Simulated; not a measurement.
Response to strain in ZnS

The reference is ZnS in the zinc blende structure (space group F-43m, No. 216; a = 5.357 Å). Axes: x, y, z lie along the cube axes.

Strains are applied to the cell and any free atomic positions relax; under biaxial strain the out-of-plane vector relaxes too.

The values are results of PBEsol (PAW; 420 eV plane waves; spin-orbit coupling left out), not measurements.

Candidates:
(a) biaxial strain −1.25 %, plane normal [111], relaxed out of plane
(b) biaxial strain +1.67 %, plane normal [111], relaxed out of plane
(c) biaxial strain −0.42 %, plane normal [111], relaxed out of plane

### Question
Order them by out-of-plane strain, lowest first.

### Answer
(b) biaxial strain +1.67 %, plane normal [111], relaxed out of plane (-1.06 %), (c) biaxial strain −0.42 %, plane normal [111], relaxed out of plane (+0.27 %), (a) biaxial strain −1.25 %, plane normal [111], relaxed out of plane (+0.82 %)

No phonon test of stability was made.
